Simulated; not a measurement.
Formation energy of the charge states of Mg interstitial in metastable polar orthorhombic ZrO2 (start: void with 2O nearest, no. 1; 96-site cell, 2×2×2 shifted sampling) against the Fermi level, Zr-rich (Δμ(Mg) = -0.27 eV, bounded by rock-salt MgO; only phases computed here count, gases as isolated molecules at 0 K). These are PBE, PAW (plane waves to 420 eV) values and carry that method's errors.

Charges from +2 to 0 were run; one beyond them could lie lower near a band edge.

Details: 96-site cell; 2×2×2 shifted k-points; charged states image-corrected; finite-size errors of tenths of an eV; flagged in the runs: a host whose relaxation on this sampling wasn't shown to rest.

| E_F − E_VBM (eV) | q = +2 | q = +1 | q = 0 |
|---|---|---|---|
| 0.00 | -3.16 | 0.40 | 3.86 |
| 0.42 | -2.31 | 0.83 | 3.86 |
| 0.85 | -1.46 | 1.25 | 3.86 |
| 1.27 | -0.61 | 1.68 | 3.86 |
| 1.70 | 0.24 | 2.10 | 3.86 |
| 2.12 | 1.09 | 2.53 | 3.86 |
| 2.55 | 1.94 | 2.95 | 3.86 |
| 2.98 | 2.79 | 3.38 | 3.86 |
| 3.40 | 3.64 | 3.80 | 3.86 |

The lowest line doesn't change over this range, which stops short of the conduction-band edge (PBE gap 3.85 eV). Between the last row and that edge, the neutral line falls below that of +2. That crossing isn't firm evidence of a deep level: it lies within finite-size errors of the edge, and in the +1 cell the largest site moment is only 0.16 of 1 μB in total, so the added electron is spread over many atoms.
